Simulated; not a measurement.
**A computed series for BP: response to strain**

The reference is BP in the zinc blende structure (space group F-43m, No. 216; a = 4.537 Å). Axes: x, y, z lie along the cube axes.

Strains are applied to the cell and any free atomic positions relax; under biaxial strain the out-of-plane vector relaxes too.

Computed with r2SCAN, spin-orbit coupling left out.

```tsv
change	ratio −ε⊥/ε∥	gap character	band gap
base	–	–	1.41 eV
biaxial strain −2.50 %, plane normal [111], relaxed out of plane	?	indirect, Γ → F–Γ (11 % along)	1.19 eV
biaxial strain −2.08 %, plane normal [111], relaxed out of plane	0.18	indirect, Γ → F–Γ (16 % along)	?
biaxial strain −1.67 %, plane normal [111], relaxed out of plane	0.18	indirect, Γ → F–Γ (17 % along)	1.28 eV
biaxial strain −1.25 %, plane normal [111], relaxed out of plane	0.18	indirect, Γ → F–Γ (17 % along)	1.32 eV
biaxial strain −0.83 %, plane normal [111], relaxed out of plane	0.18	indirect, Γ → F–Γ (17 % along)	?
biaxial strain −0.42 %, plane normal [111], relaxed out of plane	–	indirect, Γ → F–Γ (17 % along)	1.38 eV
```

Question: Fill in the withheld entries from the trend.

Answer: 
- biaxial strain −2.50 %, plane normal [111], relaxed out of plane, ratio −ε⊥/ε∥: 0.19
- biaxial strain −2.08 %, plane normal [111], relaxed out of plane, band gap: 1.24 eV
- biaxial strain −0.83 %, plane normal [111], relaxed out of plane, band gap: 1.35 eV

Gaps are Kohn–Sham eigenvalue differences; semilocal functionals usually give less than the measured gap. Whether these cells are dynamically stable was not tested. Labels are those of the standard path for the cell's own space group.
